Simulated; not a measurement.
## Convergence test for Cd (P1, 4 atoms in the cell)

```
CELL_PARAMETERS angstrom
      3.14220     0.00000     0.00000
     -1.57110     2.72122     0.00000
      0.00000     0.00000    10.11005
ATOMIC_POSITIONS crystal
  Cd 0.99219 0.99715 0.99592
  Cd 0.00499 0.99610 0.50126
  Cd 0.33732 0.68453 0.25018
  Cd 0.66550 0.32222 0.75264
```

Computed with PBE, harder PAW files (source: dft) (plane waves).

The starting cell was generated: these elements placed on a structure prototype, without a prior relaxation; it need not be a known phase or ordering of this composition. Its atoms were displaced at random from the sites of space group no. 194. The program's pressure includes its estimate of the finite-basis (Pulay) stress.

Held fixed: basis.ecutwfc = 520 eV; hamiltonian.xc = pbe; hamiltonian.pseudopotentials = {kind: paw, source: dft}; scf.occupations.method = fermi_dirac; scf.occupations.width = 0.136 eV.

ΔF is the free energy per atom less that of the last row (19 19 5).

```tsv
kpoints.mp_grid.grid	ΔF (meV/atom)	pressure (GPa)	largest force (eV/Å)	k-points	iterations
1 1 1	-5884.2	-39.72	0.441	1	8
2 2 1	619.8	-1.37	0.082	4	9
3 3 1	461.2	6.75	0.137	5	8
4 4 1	-10.2	2.90	0.260	10	10
5 5 2	-19.5	1.84	0.188	26	8
6 6 2	42.8	2.90	0.194	40	8
7 7 2	-16.1	2.91	0.236	50	9
8 8 3	-17.8	2.36	0.197	98	8
10 10 3	-3.1	2.81	0.208	152	8
11 11 3	-5.7	2.42	0.205	182	8
13 13 4	0.65	2.72	0.202	339	8
16 16 5	0.75	2.69	0.201	642	8
19 19 5	0.00	2.65	0.202	903	8
```

Pressure within 1 GPa of the last row: from kpoints.mp_grid.grid = 4 4 1 on; the one before it is off by 4.1 GPa. The value it settles on is 2.7 GPa at this level of theory and with the other settings as held.

Keys are those of the program.
